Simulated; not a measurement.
## ZnSiP2, response to strain

Base system: ZnSiP₂ in the chalcopyrite structure (space group I-42d, No. 122; a = 5.306 Å, c = 10.380 Å). Axes: x, y, z lie along a, b, c of the conventional cell.

Strains are applied to the cell and any free atomic positions relax.

Calculations: DFT with LDA, PAW potentials and a 420 eV plane-wave cutoff, no spin-orbit coupling.

Candidates:
(a) uniaxial strain ε_zz = −3.00 %
(b) uniaxial strain ε_zz = −2.25 %
(c) uniaxial strain ε_zz = −0.75 %

Notes on the quantities. energy relative to the base: free energy F.

**Question.** Order them by energy relative to the base, highest first.

**Answer.** (a) uniaxial strain ε_zz = −3.00 % (+7.9 meV/atom), (b) uniaxial strain ε_zz = −2.25 % (+4.4 meV/atom), (c) uniaxial strain ε_zz = −0.75 % (+0.5 meV/atom)

Stability against distortions was not tested.
